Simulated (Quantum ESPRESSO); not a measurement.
```xyz
2
Lattice="3.5439 0.0000 0.0000 0.0000 3.5439 0.0000 0.0000 0.0000 3.5439" Properties=species:S:1:pos:R:3 pbc="T T T"
Sc     1.7719     1.7719     1.8219
Cd     0.0000     0.0000     0.0000
```

Method: PBEsol, GBRV 1.5 ultrasoft (PBESOL) pseudopotentials (plane waves; Quantum ESPRESSO).

The set-up and first iterations of a Quantum ESPRESSO log for ScCd (P4mm, 2 atoms in the cell):

```
     Message from routine iosys:
     BEWARE:  force calculation with tetrahedra (not recommanded)
     Message from routine iosys:
     BEWARE: stress calculation with tetrahedra (not recommanded)
     Message from routine setup:
     using ibrav=0 with symmetry is DISCOURAGED, use correct ibrav instead
     [opt_tetra]  Optimized tetrahedron method is used.
     G-vector sticks info
     --------------------
     sticks:   dense  smooth     PW     G-vecs:    dense   smooth      PW
     Sum        1433     717    221                40651    14363    2517

     bravais-lattice index     =            0
     lattice parameter (alat)  =       6.6970  a.u.
     unit-cell volume          =     300.3569 (a.u.)^3
     number of atoms/cell      =            2
     number of atomic types    =            2
     number of electrons       =        23.00
     number of Kohn-Sham states=           16
     kinetic-energy cutoff     =      50.0000  Ry
   [... lines left out ...]

     ./cd_pbesol_v1.uspp.F.UPF
     Pseudo is Ultrasoft + core correction, Zval = 12.0
     Using radial grid of  889 points,  6 beta functions with:
     Q(r) pseudized with  6 coefficients,  rinner =    1.000   1.000   1.000
                                                       1.000   1.000

     atomic species   valence    mass     pseudopotential
     Sc               11.00    44.95590     Sc( 1.00)
     Cd               12.00   112.41400     Cd( 1.00)

      8 Sym. Ops. (no inversion) found

   Cartesian axes

     site n.     atom                  positions (alat units)
         1        Sc     tau(   1) = (   0.5000000   0.5000000   0.5141090  )
         2        Cd     tau(   2) = (   0.0000000   0.0000000   0.0000000  )

     number of k points=    18 (tetrahedron method)
                       cart. coord. in units 2pi/alat
        k(    1) = (   0.0000000   0.0000000   0.0000000), wk =   0.0312500
        k(    2) = (   0.0000000   0.0000000   0.2500000), wk =   0.0625000
        k(    3) = (   0.0000000   0.0000000  -0.5000000), wk =   0.0312500
   [... 15 lines left out ...]

     Dense  grid:    40651 G-vectors     FFT dimensions: (  45,  45,  45)

     Smooth grid:    14363 G-vectors     FFT dimensions: (  32,  32,  32)

     Initial potential from superposition of free atoms

     starting charge      22.4977, renormalised to      23.0000

     negative rho (up, down):  2.215E-02 0.000E+00
     Self-consistent Calculation

     iteration #  1     ecut=    50.00 Ry     beta= 0.70

     Threshold (ethr) on eigenvalues was too large:
     Diagonalizing with lowered threshold

     negative rho (up, down):  2.168E-02 0.000E+00

     total energy              =    -208.69576106 Ry
     estimated scf accuracy    <       0.17386086 Ry

     iteration #  2     ecut=    50.00 Ry     beta= 0.70

     negative rho (up, down):  2.200E-02 0.000E+00

     total energy              =    -208.73369344 Ry
     estimated scf accuracy    <       0.10294472 Ry

     iteration #  3     ecut=    50.00 Ry     beta= 0.70

     negative rho (up, down):  2.224E-02 0.000E+00

     total energy              =    -208.76118414 Ry
     estimated scf accuracy    <       0.01041931 Ry
```

**Question.** How does the run end?

**Answer.** The run ended unconverged after 100 iterations. It gives no final result for the task that was set. The log goes on:

```
   [... 95 blocks of this kind left out ...]

     iteration # 99     ecut=    50.00 Ry     beta= 0.70

     negative rho (up, down):  2.247E-02 0.000E+00

     total energy              =    -208.76272887 Ry
     estimated scf accuracy    <       0.00000772 Ry

     iteration #100     ecut=    50.00 Ry     beta= 0.70

     negative rho (up, down):  2.247E-02 0.000E+00

     total energy              =    -208.76272891 Ry
     estimated scf accuracy    <       0.00000763 Ry
     End of self-consistent calculation

     convergence NOT achieved after 100 iterations: stopping

   JOB DONE.
```

The starting cell comes from a database of computed structures (which also holds hypothetical and non-ambient phases and stackings), without a prior relaxation at this level. Its lattice was rescaled by up to half a per cent. One atom was moved a little off its site on purpose.

The run was DFT, PBEsol, plane waves, GBRV 1.5 ultrasoft (PBESOL) pseudopotentials. Main settings of its input:

- ecutwfc: 50 Ry
- ecutrho: 400 Ry
- occupations: tetrahedra_opt
- potentials: {Sc: sc_pbesol_v1.uspp.F.UPF, Cd: cd_pbesol_v1.uspp.F.UPF}
- K_POINTS: automatic 4 4 4 0 0 0
- conv_thr: 1e-10 Ry
- mixing_beta: 0.7
